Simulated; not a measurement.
A periodic model of amorphous Si24O48 on polar orthorhombic HfO2 (001): The frame is taken from a snapshot of dynamics held at 300 K (mean kinetic temperature of the stretch 299 K), run with the CHGNet potential and a short-range wall. O atoms were pushed apart under 1.9 Å during the dynamics, to hinder bonds among them. The film was packed at a set density and make-up, and crystal atoms are held in the hot stages. The stretch lasted under a few ps.

```xyz
192
Lattice="10.5877 0.0000 0.0000 0.0000 10.1382 0.0000 0.0000 0.0000 24.1662" Properties=species:S:1:pos:R:3 pbc="T T T"
Hf     2.8420     3.7294     1.6130
Hf     0.3203     1.2960     1.5897
Hf     2.8607     8.7737     1.5189
Hf     0.2981     6.3740     1.5659
Hf     8.2321     3.7610     1.5126
Hf     5.6409     1.4296     1.5539
Hf     8.0433     8.7918     1.5935
Hf     5.5714     6.3559     1.5481
Hf     5.1213     3.7192     4.1251
Hf     2.4743     1.3499     4.1251
Hf     5.1213     8.7883     4.1251
Hf     2.4743     6.4190     4.1251
Hf    10.4152     3.7192     4.1251
Hf     7.7682     1.3499     4.1251
Hf    10.4152     8.7883     4.1251
Hf     7.7682     6.4190     4.1251
Hf     2.8195     3.7192     6.6757
Hf     0.1726     1.3499     6.6757
Hf     2.8195     8.7883     6.6757
Hf     0.1726     6.4190     6.6757
Hf     8.1134     3.7192     6.6757
Hf     5.4665     1.3499     6.6757
Hf     8.1134     8.7883     6.6757
Hf     5.4665     6.4190     6.6757
Hf     5.1213     3.7192     9.2263
Hf     2.4743     1.3499     9.2263
Hf     5.1213     8.7883     9.2263
Hf     2.4743     6.4190     9.2263
Hf    10.4152     3.7192     9.2263
Hf     7.7682     1.3499     9.2263
Hf    10.4152     8.7883     9.2263
Hf     7.7682     6.4190     9.2263
Hf     2.8156     3.8502    11.1996
Hf     0.1934     1.2207    11.7618
Hf     2.7056     8.7602    12.0232
Hf     0.1773     6.4305    11.9207
Hf     8.1292     3.8614    11.9863
Hf     5.5120     1.2812    11.4811
Hf     8.1642     8.5884    11.9007
Hf     5.6575     6.5022    11.7603
O      1.2675     2.8205     0.2305
O      4.0867     2.4940     0.2730
O      1.2223     7.9485     0.3367
O      4.1563     7.6620     0.1168
O      6.6618     2.9657     0.2151
O      9.4245     2.4221     0.2551
O      6.6378     7.9632     0.2458
O      9.4093     7.5655     0.2851
O      4.5697     4.8189     0.6931
O      2.0829     0.3844     1.1004
O      4.6249     9.8647     0.7742
O      1.8767     5.3908     1.1804
O      9.9038     4.8398     0.3178
O      7.2957     0.4116     0.9449
O      9.9070     9.8173     0.8969
O      7.2478     5.3591     1.1781
O      1.4336     2.7231     2.8506
O      4.0805     2.3459     2.8506
O      1.4336     7.7922     2.8506
O      4.0805     7.4150     2.8506
O      6.7275     2.7231     2.8506
O      9.3744     2.3459     2.8506
O      6.7275     7.7922     2.8506
O      9.3744     7.4150     2.8506
O      3.3595     4.7264     3.3947
O      0.7126     0.3427     3.3947
O      3.3595     9.7955     3.3947
O      0.7126     5.4117     3.3947
O      8.6534     4.7264     3.3947
O      6.0064     0.3427     3.3947
O      8.6534     9.7955     3.3947
O      6.0064     5.4117     3.3947
O      1.2133     2.7231     5.4012
O      3.8603     2.3459     5.4012
O      1.2133     7.7922     5.4012
O      3.8603     7.4150     5.4012
O      6.5072     2.7231     5.4012
O      9.1541     2.3459     5.4012
O      6.5072     7.7922     5.4012
O      9.1541     7.4150     5.4012
O      4.5813     4.7264     5.9453
O      1.9344     0.3427     5.9453
O      4.5813     9.7955     5.9453
O      1.9344     5.4117     5.9453
O      9.8752     4.7264     5.9453
O      7.2282     0.3427     5.9453
O      9.8752     9.7955     5.9453
O      7.2282     5.4117     5.9453
O      1.4336     2.7231     7.9518
O      4.0805     2.3459     7.9518
O      1.4336     7.7922     7.9518
O      4.0805     7.4150     7.9518
O      6.7275     2.7231     7.9518
O      9.3744     2.3459     7.9518
O      6.7275     7.7922     7.9518
O      9.3744     7.4150     7.9518
O      3.3595     4.7264     8.4959
O      0.7126     0.3427     8.4959
O      3.3595     9.7955     8.4959
O      0.7126     5.4117     8.4959
O      8.6534     4.7264     8.4959
O      6.0064     0.3427     8.4959
O      8.6534     9.7955     8.4959
O      6.0064     5.4117     8.4959
O      1.1726     2.5844    10.5837
O      3.9688     2.3918    10.4685
O      1.1876     7.7420    10.5739
O      3.7909     7.4377    10.8272
O      6.5836     2.7826    10.5072
O      9.0799     2.4140    10.5991
O      6.4361     7.7328    10.3493
O      9.1466     7.3946    10.3550
O      4.5750     4.8579    10.8970
O      1.9435     0.2643    10.9897
O      4.4350     9.7717    11.0149
O      1.7965     5.4352    10.8183
O      9.8204     4.7591    11.2077
O      7.2218     0.2510    11.0833
O      9.8387     9.8734    10.9780
O      7.2507     5.5248    11.1402
Si     9.5814     6.6218    19.9852
Si     2.4714     7.8275    17.1608
Si     6.4483     9.5651    21.0909
Si     9.9889     3.8316    14.5161
Si     1.4307     1.0202    14.8836
Si     6.4891     1.2241    16.3047
Si     5.8459     3.0749    14.2086
Si     5.2731     4.4212    20.8727
Si     0.1872     3.9837    20.5181
Si     1.5702     6.3093    14.7059
Si     5.1728     3.5461    23.8754
Si     2.9097     3.7798    14.7284
Si     3.9803     9.6214    15.3086
Si    10.4699     8.7087    24.0218
Si     2.5236     3.0723    18.7708
Si     0.0311     8.8431    18.5068
Si    10.3588     3.0326    17.6767
Si     5.3325     1.8473    19.2636
Si     9.3751     0.4397    16.6319
Si     9.4584     9.2360    21.1791
Si     5.3118     8.8192    23.9124
Si     6.7077     6.6111    19.8045
Si    10.4913     3.4726    23.6746
Si     3.9675     5.6430    18.7869
O      5.1404     3.7516    22.2889
O      3.8970     5.1894    20.3814
O     10.4449     3.4035    21.9937
O      6.3618     5.6343    20.9859
O      8.1971     6.2157    19.1264
O      1.8188     7.0795    13.2315
O      5.3691     0.2124    15.7756
O      2.7039     5.2782    15.2689
O      6.4450     8.1536    20.2309
O      8.0379    10.0121    21.3471
O      2.9495     6.8585    18.3512
O      6.0884     1.6378    17.8442
O      3.7877     8.3295    16.3544
O      5.5019     6.2509    18.6236
O      0.3353     5.3049    14.0980
O     10.3488     9.7314    19.8828
O     10.5017     7.2327    18.8263
O      3.4388     4.2510    18.0290
O      4.3450     3.2781    14.9492
O      3.7802     9.0336    13.8036
O     10.5386     5.5252    20.7663
O      1.6369     2.6794    14.9537
O      9.5873     7.6408    12.9332
O      6.7432     2.5777    15.5294
O      7.8624     0.4045    16.0383
O     10.4288     9.3556    22.5147
O      1.1493     0.3965    13.4047
O      9.1540     7.6309    21.1631
O      3.6503     1.8909    19.1112
O      5.6269     9.4183    22.4724
O      0.0715     0.6178    15.6791
O      6.1808     4.2620    13.1871
O     10.0095     3.7676    19.0678
O      1.5212     9.0214    17.8947
O      9.4000     1.6823    17.6685
O      1.3772     2.7229    17.6550
O      1.7194     3.5743    20.1581
O      9.5071     9.2117    17.4155
O      2.7335     3.9964    13.0686
O     10.1487     2.4995    13.4144
O      8.6088     4.3931    13.9095
O      6.7079     7.7583    12.9927
O      1.3303     7.2017    16.0160
O      5.8407     3.2932    19.7841
O      5.7755     0.6183    20.2118
O      5.5700     1.7289    13.3080
O     10.0227     3.7066    16.1682
O      2.7663     0.5480    15.6697
```

All values below come from PBE, scalar-relativistic without spin-orbit coupling (plane waves to 420 eV, PAW). Sampling: the zone centre alone; Fermi-Dirac width 0.05 eV; no spin polarisation.

What static pressure (without the ions' kinetic part) does the frame have on this sampling and cutoff?

2.6 kbar

List the forces that the calculation returns.


```json
[
 {"atom": "Hf1", "Fx": "-0.98", "Fy": "-0.82", "Fz": "-0.98"},
 {"atom": "Hf2", "Fx": "0.43", "Fy": "1.18", "Fz": "-1.01"},
 {"atom": "Hf3", "Fx": "-0.19", "Fy": "0.19", "Fz": "-0.16"},
 {"atom": "Hf4", "Fx": "-1.62", "Fy": "1.02", "Fz": "-0.74"},
 {"atom": "Hf5", "Fx": "-0.10", "Fy": "-1.50", "Fz": "-0.33"},
 {"atom": "Hf6", "Fx": "0.53", "Fy": "-1.03", "Fz": "-0.35"},
 {"atom": "Hf7", "Fx": "1.10", "Fy": "0.37", "Fz": "-0.90"},
 {"atom": "Hf8", "Fx": "0.60", "Fy": "1.54", "Fz": "-0.25"},
 {"atom": "Hf9", "Fx": "0.11", "Fy": "-0.05", "Fz": "-0.59"},
 {"atom": "Hf10", "Fx": "0.36", "Fy": "-0.58", "Fz": "-1.22"},
 {"atom": "Hf11", "Fx": "-0.36", "Fy": "0.24", "Fz": "-0.93"},
 {"atom": "Hf12", "Fx": "-0.04", "Fy": "0.36", "Fz": "-1.12"},
 {"atom": "Hf13", "Fx": "-0.18", "Fy": "-0.07", "Fz": "-0.61"},
 {"atom": "Hf14", "Fx": "0.31", "Fy": "-0.23", "Fz": "-1.13"},
 {"atom": "Hf15", "Fx": "-0.30", "Fy": "-0.21", "Fz": "-1.12"},
 {"atom": "Hf16", "Fx": "0.37", "Fy": "0.11", "Fz": "-1.12"},
 {"atom": "Hf17", "Fx": "0.04", "Fy": "0.03", "Fz": "-1.39"},
 {"atom": "Hf18", "Fx": "-0.09", "Fy": "-0.45", "Fz": "-1.06"},
 {"atom": "Hf19", "Fx": "-0.06", "Fy": "0.21", "Fz": "-0.96"},
 {"atom": "Hf20", "Fx": "-0.26", "Fy": "0.13", "Fz": "-0.91"},
 {"atom": "Hf21", "Fx": "-0.02", "Fy": "0.17", "Fz": "-0.92"},
 {"atom": "Hf22", "Fx": "0.01", "Fy": "-0.06", "Fz": "-1.22"},
 {"atom": "Hf23", "Fx": "0.11", "Fy": "-0.12", "Fz": "-0.77"},
 {"atom": "Hf24", "Fx": "0.34", "Fy": "0.00", "Fz": "-0.85"},
 {"atom": "Hf25", "Fx": "2.05", "Fy": "0.91", "Fz": "-2.02"},
 {"atom": "Hf26", "Fx": "-0.17", "Fy": "-2.23", "Fz": "-1.27"},
 {"atom": "Hf27", "Fx": "-1.11", "Fy": "0.54", "Fz": "-0.86"},
 {"atom": "Hf28", "Fx": "-0.27", "Fy": "1.73", "Fz": "-0.89"},
 {"atom": "Hf29", "Fx": "-1.24", "Fy": "0.22", "Fz": "0.09"},
 {"atom": "Hf30", "Fx": "1.26", "Fy": "0.15", "Fz": "-0.16"},
 {"atom": "Hf31", "Fx": "-0.03", "Fy": "-0.36", "Fz": "-0.42"},
 {"atom": "Hf32", "Fx": "0.13", "Fy": "-0.08", "Fz": "-1.87"},
 {"atom": "Hf33", "Fx": "-0.42", "Fy": "1.28", "Fz": "2.53"},
 {"atom": "Hf34", "Fx": "0.26", "Fy": "1.00", "Fz": "1.62"},
 {"atom": "Hf35", "Fx": "0.85", "Fy": "0.89", "Fz": "-0.21"},
 {"atom": "Hf36", "Fx": "-0.75", "Fy": "0.61", "Fz": "0.15"},
 {"atom": "Hf37", "Fx": "0.50", "Fy": "0.67", "Fz": "0.24"},
 {"atom": "Hf38", "Fx": "0.01", "Fy": "-1.46", "Fz": "-0.98"},
 {"atom": "Hf39", "Fx": "0.15", "Fy": "-1.34", "Fz": "-0.67"},
 {"atom": "Hf40", "Fx": "-0.25", "Fy": "0.36", "Fz": "1.14"},
 {"atom": "O41", "Fx": "-0.06", "Fy": "0.99", "Fz": "-0.44"},
 {"atom": "O42", "Fx": "0.35", "Fy": "-0.80", "Fz": "-0.04"},
 {"atom": "O43", "Fx": "1.25", "Fy": "0.12", "Fz": "-0.20"},
 {"atom": "O44", "Fx": "0.15", "Fy": "-0.39", "Fz": "-0.28"},
 {"atom": "O45", "Fx": "-1.86", "Fy": "0.15", "Fz": "-0.11"},
 {"atom": "O46", "Fx": "0.15", "Fy": "0.18", "Fz": "-0.52"},
 {"atom": "O47", "Fx": "-0.62", "Fy": "-0.17", "Fz": "0.41"},
 {"atom": "O48", "Fx": "-1.03", "Fy": "-0.52", "Fz": "-0.15"},
 {"atom": "O49", "Fx": "0.53", "Fy": "-0.69", "Fz": "-0.99"},
 {"atom": "O50", "Fx": "-1.14", "Fy": "0.05", "Fz": "0.14"},
 {"atom": "O51", "Fx": "0.59", "Fy": "1.57", "Fz": "0.70"},
 {"atom": "O52", "Fx": "1.50", "Fy": "-0.48", "Fz": "-0.70"},
 {"atom": "O53", "Fx": "0.47", "Fy": "-0.38", "Fz": "0.12"},
 {"atom": "O54", "Fx": "-0.92", "Fy": "-0.22", "Fz": "0.86"},
 {"atom": "O55", "Fx": "0.19", "Fy": "0.80", "Fz": "0.52"},
 {"atom": "O56", "Fx": "-0.59", "Fy": "1.52", "Fz": "-0.51"},
 {"atom": "O57", "Fx": "0.10", "Fy": "0.32", "Fz": "0.22"},
 {"atom": "O58", "Fx": "0.22", "Fy": "0.17", "Fz": "0.16"},
 {"atom": "O59", "Fx": "0.16", "Fy": "0.03", "Fz": "0.17"},
 {"atom": "O60", "Fx": "0.24", "Fy": "-0.32", "Fz": "-0.40"},
 {"atom": "O61", "Fx": "0.29", "Fy": "0.50", "Fz": "-0.19"},
 {"atom": "O62", "Fx": "0.30", "Fy": "0.13", "Fz": "0.10"},
 {"atom": "O63", "Fx": "-0.40", "Fy": "-0.04", "Fz": "0.29"},
 {"atom": "O64", "Fx": "-0.12", "Fy": "-0.15", "Fz": "0.40"},
 {"atom": "O65", "Fx": "0.47", "Fy": "-0.10", "Fz": "0.43"},
 {"atom": "O66", "Fx": "-0.14", "Fy": "-0.15", "Fz": "1.19"},
 {"atom": "O67", "Fx": "0.36", "Fy": "-0.17", "Fz": "0.63"},
 {"atom": "O68", "Fx": "-0.54", "Fy": "-0.42", "Fz": "1.28"},
 {"atom": "O69", "Fx": "0.69", "Fy": "-0.19", "Fz": "0.10"},
 {"atom": "O70", "Fx": "-0.07", "Fy": "-0.02", "Fz": "0.42"},
 {"atom": "O71", "Fx": "0.03", "Fy": "0.19", "Fz": "0.74"},
 {"atom": "O72", "Fx": "-0.62", "Fy": "-0.19", "Fz": "0.96"},
 {"atom": "O73", "Fx": "0.11", "Fy": "0.02", "Fz": "0.53"},
 {"atom": "O74", "Fx": "0.03", "Fy": "0.10", "Fz": "0.54"},
 {"atom": "O75", "Fx": "0.11", "Fy": "-0.08", "Fz": "0.49"},
 {"atom": "O76", "Fx": "0.05", "Fy": "-0.03", "Fz": "0.55"},
 {"atom": "O77", "Fx": "-0.01", "Fy": "0.00", "Fz": "0.43"},
 {"atom": "O78", "Fx": "0.05", "Fy": "0.06", "Fz": "0.58"},
 {"atom": "O79", "Fx": "0.02", "Fy": "-0.06", "Fz": "0.38"},
 {"atom": "O80", "Fx": "0.02", "Fy": "-0.01", "Fz": "0.48"},
 {"atom": "O81", "Fx": "-0.19", "Fy": "0.04", "Fz": "0.54"},
 {"atom": "O82", "Fx": "-0.07", "Fy": "-0.06", "Fz": "0.48"},
 {"atom": "O83", "Fx": "-0.01", "Fy": "0.15", "Fz": "0.56"},
 {"atom": "O84", "Fx": "0.06", "Fy": "-0.24", "Fz": "0.49"},
 {"atom": "O85", "Fx": "-0.08", "Fy": "0.05", "Fz": "0.49"},
 {"atom": "O86", "Fx": "-0.16", "Fy": "-0.02", "Fz": "0.52"},
 {"atom": "O87", "Fx": "0.02", "Fy": "0.24", "Fz": "0.52"},
 {"atom": "O88", "Fx": "-0.05", "Fy": "-0.17", "Fz": "0.41"},
 {"atom": "O89", "Fx": "-0.13", "Fy": "0.23", "Fz": "1.06"},
 {"atom": "O90", "Fx": "-0.23", "Fy": "0.05", "Fz": "0.47"},
 {"atom": "O91", "Fx": "0.00", "Fy": "-0.07", "Fz": "0.67"},
 {"atom": "O92", "Fx": "-0.01", "Fy": "0.01", "Fz": "1.23"},
 {"atom": "O93", "Fx": "-0.04", "Fy": "-0.24", "Fz": "0.44"},
 {"atom": "O94", "Fx": "0.09", "Fy": "0.14", "Fz": "0.87"},
 {"atom": "O95", "Fx": "0.04", "Fy": "0.09", "Fz": "-0.17"},
 {"atom": "O96", "Fx": "0.10", "Fy": "0.02", "Fz": "-0.26"},
 {"atom": "O97", "Fx": "-0.24", "Fy": "-0.38", "Fz": "0.67"},
 {"atom": "O98", "Fx": "0.31", "Fy": "0.34", "Fz": "0.17"},
 {"atom": "O99", "Fx": "-0.12", "Fy": "0.32", "Fz": "0.08"},
 {"atom": "O100", "Fx": "-0.02", "Fy": "-0.32", "Fz": "0.01"},
 {"atom": "O101", "Fx": "0.48", "Fy": "-0.23", "Fz": "0.54"},
 {"atom": "O102", "Fx": "-0.04", "Fy": "-0.05", "Fz": "0.92"},
 {"atom": "O103", "Fx": "-0.02", "Fy": "0.28", "Fz": "0.19"},
 {"atom": "O104", "Fx": "-0.05", "Fy": "-0.32", "Fz": "0.20"},
 {"atom": "O105", "Fx": "0.61", "Fy": "1.29", "Fz": "-0.65"},
 {"atom": "O106", "Fx": "-0.15", "Fy": "-1.78", "Fz": "0.00"},
 {"atom": "O107", "Fx": "-0.28", "Fy": "0.96", "Fz": "0.84"},
 {"atom": "O108", "Fx": "0.34", "Fy": "-0.63", "Fz": "0.08"},
 {"atom": "O109", "Fx": "-0.59", "Fy": "-0.13", "Fz": "0.74"},
 {"atom": "O110", "Fx": "0.37", "Fy": "-0.20", "Fz": "0.48"},
 {"atom": "O111", "Fx": "0.51", "Fy": "-0.28", "Fz": "1.48"},
 {"atom": "O112", "Fx": "-0.24", "Fy": "0.63", "Fz": "2.12"},
 {"atom": "O113", "Fx": "-0.19", "Fy": "-0.03", "Fz": "0.14"},
 {"atom": "O114", "Fx": "-0.02", "Fy": "-0.12", "Fz": "0.13"},
 {"atom": "O115", "Fx": "0.53", "Fy": "0.61", "Fz": "0.41"},
 {"atom": "O116", "Fx": "-0.51", "Fy": "-0.69", "Fz": "0.62"},
 {"atom": "O117", "Fx": "0.01", "Fy": "-0.01", "Fz": "-0.14"},
 {"atom": "O118", "Fx": "-0.15", "Fy": "0.14", "Fz": "0.27"},
 {"atom": "O119", "Fx": "-0.72", "Fy": "-0.84", "Fz": "0.48"},
 {"atom": "O120", "Fx": "0.83", "Fy": "-0.75", "Fz": "-0.58"},
 {"atom": "Si121", "Fx": "-0.12", "Fy": "-1.67", "Fz": "-0.22"},
 {"atom": "Si122", "Fx": "-1.88", "Fy": "0.83", "Fz": "-0.21"},
 {"atom": "Si123", "Fx": "0.91", "Fy": "0.06", "Fz": "-0.77"},
 {"atom": "Si124", "Fx": "0.84", "Fy": "-0.03", "Fz": "-0.64"},
 {"atom": "Si125", "Fx": "-0.82", "Fy": "0.65", "Fz": "0.36"},
 {"atom": "Si126", "Fx": "-0.11", "Fy": "-1.08", "Fz": "2.01"},
 {"atom": "Si127", "Fx": "-1.38", "Fy": "0.21", "Fz": "1.84"},
 {"atom": "Si128", "Fx": "0.53", "Fy": "0.47", "Fz": "-1.06"},
 {"atom": "Si129", "Fx": "0.90", "Fy": "-0.45", "Fz": "-0.06"},
 {"atom": "Si130", "Fx": "-0.74", "Fy": "-0.70", "Fz": "-0.97"},
 {"atom": "Si131", "Fx": "0.86", "Fy": "0.68", "Fz": "1.27"},
 {"atom": "Si132", "Fx": "-2.91", "Fy": "-0.76", "Fz": "-2.18"},
 {"atom": "Si133", "Fx": "-0.04", "Fy": "-0.32", "Fz": "0.75"},
 {"atom": "Si134", "Fx": "-0.56", "Fy": "-0.20", "Fz": "-0.96"},
 {"atom": "Si135", "Fx": "0.91", "Fy": "0.15", "Fz": "0.74"},
 {"atom": "Si136", "Fx": "0.81", "Fy": "-0.82", "Fz": "0.62"},
 {"atom": "Si137", "Fx": "-1.00", "Fy": "-1.14", "Fz": "-1.75"},
 {"atom": "Si138", "Fx": "-0.81", "Fy": "-0.37", "Fz": "-0.94"},
 {"atom": "Si139", "Fx": "-0.67", "Fy": "1.11", "Fz": "-0.37"},
 {"atom": "Si140", "Fx": "0.83", "Fy": "0.29", "Fz": "1.57"},
 {"atom": "Si141", "Fx": "-0.15", "Fy": "-2.19", "Fz": "1.39"},
 {"atom": "Si142", "Fx": "-0.57", "Fy": "0.39", "Fz": "-3.22"},
 {"atom": "Si143", "Fx": "-0.36", "Fy": "-0.87", "Fz": "1.16"},
 {"atom": "Si144", "Fx": "0.25", "Fy": "0.39", "Fz": "-0.10"},
 {"atom": "O145", "Fx": "-0.42", "Fy": "-0.33", "Fz": "0.93"},
 {"atom": "O146", "Fx": "0.20", "Fy": "-0.24", "Fz": "-0.06"},
 {"atom": "O147", "Fx": "-0.23", "Fy": "-0.70", "Fz": "1.36"},
 {"atom": "O148", "Fx": "0.25", "Fy": "-1.31", "Fz": "1.83"},
 {"atom": "O149", "Fx": "-0.76", "Fy": "0.54", "Fz": "1.63"},
 {"atom": "O150", "Fx": "0.19", "Fy": "0.34", "Fz": "0.19"},
 {"atom": "O151", "Fx": "-1.33", "Fy": "-0.84", "Fz": "-1.05"},
 {"atom": "O152", "Fx": "0.24", "Fy": "0.12", "Fz": "0.31"},
 {"atom": "O153", "Fx": "0.14", "Fy": "0.69", "Fz": "0.20"},
 {"atom": "O154", "Fx": "-0.60", "Fy": "-0.22", "Fz": "-0.18"},
 {"atom": "O155", "Fx": "0.14", "Fy": "-0.87", "Fz": "0.19"},
 {"atom": "O156", "Fx": "0.20", "Fy": "-0.41", "Fz": "-0.62"},
 {"atom": "O157", "Fx": "-0.26", "Fy": "0.55", "Fz": "-0.13"},
 {"atom": "O158", "Fx": "0.38", "Fy": "-0.23", "Fz": "0.21"},
 {"atom": "O159", "Fx": "0.22", "Fy": "-0.49", "Fz": "0.30"},
 {"atom": "O160", "Fx": "-0.22", "Fy": "-0.51", "Fz": "-0.15"},
 {"atom": "O161", "Fx": "0.49", "Fy": "1.11", "Fz": "-0.31"},
 {"atom": "O162", "Fx": "0.10", "Fy": "0.86", "Fz": "0.34"},
 {"atom": "O163", "Fx": "2.82", "Fy": "-0.78", "Fz": "0.60"},
 {"atom": "O164", "Fx": "-0.19", "Fy": "0.36", "Fz": "-1.04"},
 {"atom": "O165", "Fx": "-1.06", "Fy": "2.18", "Fz": "-0.42"},
 {"atom": "O166", "Fx": "1.25", "Fy": "0.94", "Fz": "-0.08"},
 {"atom": "O167", "Fx": "-0.24", "Fy": "0.68", "Fz": "-0.40"},
 {"atom": "O168", "Fx": "-0.44", "Fy": "2.40", "Fz": "-2.52"},
 {"atom": "O169", "Fx": "0.78", "Fy": "-0.39", "Fz": "-0.19"},
 {"atom": "O170", "Fx": "-0.13", "Fy": "0.21", "Fz": "-0.24"},
 {"atom": "O171", "Fx": "0.96", "Fy": "-0.51", "Fz": "-0.50"},
 {"atom": "O172", "Fx": "-0.31", "Fy": "0.30", "Fz": "-0.35"},
 {"atom": "O173", "Fx": "0.00", "Fy": "0.31", "Fz": "0.02"},
 {"atom": "O174", "Fx": "-0.20", "Fy": "0.38", "Fz": "-1.08"},
 {"atom": "O175", "Fx": "-0.02", "Fy": "0.03", "Fz": "-0.28"},
 {"atom": "O176", "Fx": "0.45", "Fy": "-0.02", "Fz": "-0.39"},
 {"atom": "O177", "Fx": "-0.79", "Fy": "-0.14", "Fz": "0.23"},
 {"atom": "O178", "Fx": "1.28", "Fy": "-0.50", "Fz": "-0.48"},
 {"atom": "O179", "Fx": "0.74", "Fy": "1.07", "Fz": "0.67"},
 {"atom": "O180", "Fx": "0.22", "Fy": "-0.40", "Fz": "0.56"},
 {"atom": "O181", "Fx": "1.06", "Fy": "-0.85", "Fz": "-0.96"},
 {"atom": "O182", "Fx": "-0.21", "Fy": "-1.18", "Fz": "0.42"},
 {"atom": "O183", "Fx": "0.21", "Fy": "-0.57", "Fz": "0.51"},
 {"atom": "O184", "Fx": "-0.44", "Fy": "0.94", "Fz": "-0.25"},
 {"atom": "O185", "Fx": "-0.83", "Fy": "-0.20", "Fz": "-0.98"},
 {"atom": "O186", "Fx": "-0.45", "Fy": "-0.42", "Fz": "-1.19"},
 {"atom": "O187", "Fx": "0.71", "Fy": "0.98", "Fz": "0.86"},
 {"atom": "O188", "Fx": "-0.45", "Fy": "0.96", "Fz": "1.12"},
 {"atom": "O189", "Fx": "-0.23", "Fy": "-0.30", "Fz": "0.44"},
 {"atom": "O190", "Fx": "0.29", "Fy": "-0.24", "Fz": "0.56"},
 {"atom": "O191", "Fx": "0.00", "Fy": "0.18", "Fz": "0.10"},
 {"atom": "O192", "Fx": "0.34", "Fy": "-0.74", "Fz": "-0.59"}
]
```
(forces in eV/Å)
